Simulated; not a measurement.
Consider HfO₂ in the fluorite structure (space group Fm-3m, No. 225; a = 5.098 Å). Axes: x, y, z lie along the cube axes.

The values are results of PBE, PAW, 420 eV (spin-orbit coupling left out), not measurements.

Strains are applied to the cell and any free atomic positions relax.

One change was made to it. Results:

The energy goes up by 1.9 meV/atom; the band gap shrinks by 0.05 eV, from 3.75 eV to 3.70 eV; the shortest interatomic distance falls by 0.007 Å (2.207 Å → 2.200 Å).

### Question
Which change produced these results?
A. uniaxial strain ε_zz = −3.00 %
B. uniaxial strain ε_zz = +2.00 %
C. uniaxial strain ε_zz = +0.50 %
D. uniaxial strain ε_zz = −1.00 %
E. uniaxial strain ε_zz = +1.50 %

### Answer
D, uniaxial strain ε_zz = −1.00 %. For comparison, the energy relative to the base in the other runs: uniaxial strain ε_zz = +0.50 % gives +0.5 meV/atom; uniaxial strain ε_zz = +1.50 % gives +4.2 meV/atom; uniaxial strain ε_zz = +2.00 % gives +7.3 meV/atom; uniaxial strain ε_zz = −3.00 % gives +18 meV/atom.

Spin-orbit coupling, missing from the scalar runs, can matter with Hf. Whether these cells are dynamically stable was not tested. This is not the structure that HfO2 has at room temperature and ambient pressure.
